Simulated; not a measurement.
**Energy of hypothetical fluorite-type SnSe2 (space group No. 225) less that of 1T (CdI2-type) SnSe2, by level of theory**

No measured value is used here.

```json
[
 {"level (code)": "PBE", "value (meV/atom)": "435"},
 {"level (code)": "PBEsol", "value (meV/atom)": "420"},
 {"level (code)": "PBE-D3(BJ)", "value (meV/atom)": "433"}
]
```

Each level is taken at its own relaxed cell. The program's density-functional and Hartree–Fock values are scalar-relativistic unless marked +SOC, with PAW data made under PBE.

The program is a code for electronic structure.
